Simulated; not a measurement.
Consider Mo in the bcc (W type) structure (space group Im-3m, No. 229; relaxed with 0.1 eV smearing).

```
Mo
1.0
   -1.58057     1.58057     1.58057
    1.58057    -1.58057     1.58057
    1.58057     1.58057    -1.58057
Mo
1
Cartesian
  0.00000   0.00000   0.00000
```

Cartesian axes are those of the cell as printed.

Calculations: PBE/PAW, no spin-orbit coupling.

Before the change:

| Quantity | Value |
|---|---|
| Shortest interatomic distance | 2.738 Å |

It is then changed as follows: biaxial strain −2.50 %, plane normal [001], relaxed out of plane (Cartesian); in-plane vectors clamped, the third vector and the atoms free.

Question: What happens to the shortest interatomic distance?

Answer: The shortest interatomic distance decreases by 0.028 Å to 2.710 Å.

Question: Estimate the effect on the energy relative to the base.

Answer: The energy goes up by 33 meV/atom.

Question: What does the calculation give for the ratio −ε⊥/ε∥ after the change?

Answer: The ratio −ε⊥/ε∥ comes out as 0.76.

No phonon test of stability was made. All final runs are without spin polarisation.
